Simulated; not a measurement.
zinc blende GaSb, (001) cell, strained to GaSb +2.0% (held in plane at the lattice of GaSb strained by +2 %): strain +2.11 and +2.11 % in plane, -1.97 % along the normal after relaxing.

```yaml
crystal:
  lattice:
    - [4.48762, 0.00000, 0.00000]
    - [0.00000, 4.48762, 0.00000]
    - [0.00000, 0.00000, 6.09272]
  atoms:
    - { symbol: Ga, position: [0.00000, 0.00000, 0.00000] }
    - { symbol: Sb, position: [0.50000, 0.00000, 0.25000] }
    - { symbol: Ga, position: [0.50000, 0.50000, 0.50000] }
    - { symbol: Sb, position: [0.00000, 0.50000, 0.75000] }
```

Methods: PBE (plane waves to 420 eV, PAW); PBE with spin-orbit coupling (plane waves to 420 eV, PAW); HSE06 (plane waves to 420 eV, PAW); HSE06 with spin-orbit coupling (plane waves to 420 eV, PAW). Geometries and values that name no level are of the first. Values not marked SOC have no spin–orbit coupling. Its k-point mesh 7×7×5, Fermi–Dirac width 0.01 eV. HSE06 ran on meshes of its own (5×5×3, 4×4×3); its edges and gaps are taken over the mesh and over extra points off it, mostly where PBE has its edges.

All levels ran on one geometry.

```csv
level,mesh,gap (eV),valence edge over the mean potential (eV),conduction edge (eV)
PBE,7×7×5,under 0.05,–,–
HSE06,5×5×3,___,–,–
PBE+SOC,7×7×5,under 0.05,–,–
HSE06+SOC,4×4×3,___,–,–
```

Problem. Complete the blanks.

Solution. 
- HSE06, gap (eV): 0.09
- HSE06+SOC, gap (eV): 0.05
